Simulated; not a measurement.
System: ZrAl3 (I4/mmm, No. 139). Method: r²SCAN+rVV10 (PAW).

Output (set-up and result lines):

```
Relaxation: its limit of steps is 80 (relax.max_steps)
Crystal: 8 atoms, lattice volume = 131.680 Å³
Basis set: ecut = 560 eV, 4001 PW (Γ), FFT grids on a1+a3, a2+a3, a3, exchange–correlation on 96×96×216 points (27 copies of the dense FFT grid, shifted against one another)
Bands: 29, of which v1, the nominal top of the filled ones, is band 21 counted from 1 (20 counted from 0)
Symmetry: 16 space group operations
Space group: I4/mmm (ITA 139), of the structure as read, at distance tolerance 5.1e-5 Å
k-points: 641 of 8000
Functional: x = r2scan, c = r2scan + rvv10(b = 11.95, C = 0.0093); τ floored in thin density (d = 2e-4 eV/Å³)
SCF iter   1: F=—  HF=-11631.134576 eV  |F-HF|=—  |Δ(HF+E_count)|=         —  Δρ=4.94e-3  dr2=3.73e-2  dr2_τ=5.51e-2
SCF iter   2: F=—  HF=-11631.271387 eV  |F-HF|=—  |Δ(HF+E_count)|=   1.37e-1  Δρ=3.34e-3  dr2=1.75e-2  dr2_τ=3.20e-4
  ...
SCF 1 converged in 7 iterations: F = -11631.269121 eV  dr2 = 3.65e-8
Crystal: 8 atoms, lattice volume = 131.680 Å³
Initial density: handed on by an earlier stage of this run
SCF 2 converged in 6 iterations: F = -11631.267935 eV  dr2 = 1.12e-8
  ...
SCF 3 converged in 9 iterations: F = -11631.269553 eV  dr2 = 1.10e-12
Crystal: 8 atoms, lattice volume = 131.680 Å³
SCF 4 converged in 4 iterations: F = -11631.269570 eV  dr2 = 3.32e-9
Crystal: 8 atoms, lattice volume = 131.680 Å³
SCF 5 converged in 5 iterations: F = -11631.269572 eV  dr2 = 8.90e-11
Crystal: 8 atoms, lattice volume = 131.680 Å³
SCF iter   3: F=—  HF=-11631.269570 eV  |F-HF|=—  |Δ(HF+E_count)|=  5.98e-10  Δρ=1.54e-7  dr2=9.99e-12  dr2_τ=2.15e-11
SCF iter   4: F=-11631.269570 eV  HF=-11631.269570 eV  |F-HF|=0.00e0  |Δ(HF+E_count)|=  1.27e-11  Δρ=5.14e-8  dr2=1.77e-12  dr2_τ=3.58e-13
SCF 6 converged in 4 iterations: F = -11631.269570 eV  dr2 = 1.77e-12
SCF converged after 4 iterations
Free energy (F): -11631.269570 eV
Internal energy: -11631.253902 eV  (E = F + TS)
E sigma→0 (E₀):  -11631.261736 eV
Fermi energy:    10.989541 eV
--- Forces (eV/Å), atoms counted from 1 ---
  atom   1  Zr    -0.00000000    -0.00000000    -0.00015408
  atom   2  Zr     0.00000000     0.00000000     0.00015408
  atom   3  Al     0.00000000     0.00000000     0.00000000
  atom   4  Al     0.00000000     0.00000000     0.00000000
  atom   5  Al     0.00000000    -0.00000000     0.00000000
  atom   6  Al    -0.00000000    -0.00000000    -0.00000000
  atom   7  Al     0.00000000     0.00000000     0.00025160
  atom   8  Al    -0.00000000     0.00000000    -0.00025160
--- Stress (GPa, compression-positive) ---
        4.943968       0.000000       0.000000
        0.000000       4.943968      -0.000000
        0.000000      -0.000000       4.940638
  P = ⅓ Tr σ = 4.9429 GPa (49.429 kbar)
```

Q: Write an input file that produces this run.

A: One answer among several that fit: 
Input:
```yaml
crystal:
  lattice:
    - [-1.9702184419, 1.9702184419, 8.4806907812]
    - [1.9702184419, -1.9702184419, 8.4806907812]
    - [1.9702184419, 1.9702184419, -8.4806907812]
  atoms:
    - { symbol: Zr, position: [0.1187523369, 0.1187523369, 0.0] }
    - { symbol: Zr, position: [0.8812476631, 0.8812476631, 0.0] }
    - { symbol: Al, position: [0.5, 0.0, 0.5] }
    - { symbol: Al, position: [0.0, 0.5, 0.5] }
    - { symbol: Al, position: [0.75, 0.25, 0.5] }
    - { symbol: Al, position: [0.25, 0.75, 0.5] }
    - { symbol: Al, position: [0.3745132337, 0.3745132337, 0.0] }
    - { symbol: Al, position: [0.6254867663, 0.6254867663, 0.0] }
basis:
  ecutwfc: 560
  ecutrho_ratio: 4
  xc_grid: 3
kpoints:
  mp_grid: { grid: [20, 20, 20] }
hamiltonian:
  xc: r2scan
  dispersion: rvv10
  pseudopotentials: { kind: paw }
scf:
  occupations: { method: fermi_dirac, width: 0.05 }
output:
  forces: true
  stress: true
  eigenvalues: true
relax:
  f_tol: 0.004
  escape_saddle: false
  max_steps: 80
  cell: { stress_tol: 0.02, fix: [volume] }
```

The cell is one volume of an energy–volume scan, off the minimum.

The PAW data were made under PBE.

The program is a code for electronic structure.
